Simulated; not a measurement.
Base system: KNbO₃ (space group P4mm, No. 99).

```
CELL_PARAMETERS angstrom
      3.97534     0.00000     0.00000
      0.00000     3.97534     0.00000
      0.00000     0.00000     4.10753
ATOMIC_POSITIONS crystal
  Nb 0.50000 0.50000 0.45237
  K  0.00000 0.00000 0.93526
  O  0.50000 0.50000 0.90159
  O  0.50000 0.00000 0.40839
  O  0.00000 0.50000 0.40839
```

Level of theory: r2SCAN (PAW, no spin-orbit coupling).

For the base:

| Item | Result |
|---|---|
| Volume per atom | 12.98 Å³ |
| Smallest direct gap | 2.90 eV |
| Band gap | 2.00 eV |

Perturbation: a hydrostatic pressure of 9 GPa.

Q: How does this affect the volume per atom, smallest direct gap and band gap?

A: The volume per atom drops by 0.70 Å³, from 12.98 Å³ to 12.28 Å³; the smallest direct gap rises by 0.01 eV, from 2.90 eV to 2.91 eV; the band gap goes up by 0.07 eV to 2.07 eV.

Load acts through the strain it causes; cell and atoms are relaxed under it. Whether these cells are dynamically stable was not tested. Competing high-pressure phases were not computed. This is not the structure that KNbO3 has at room temperature and ambient pressure.
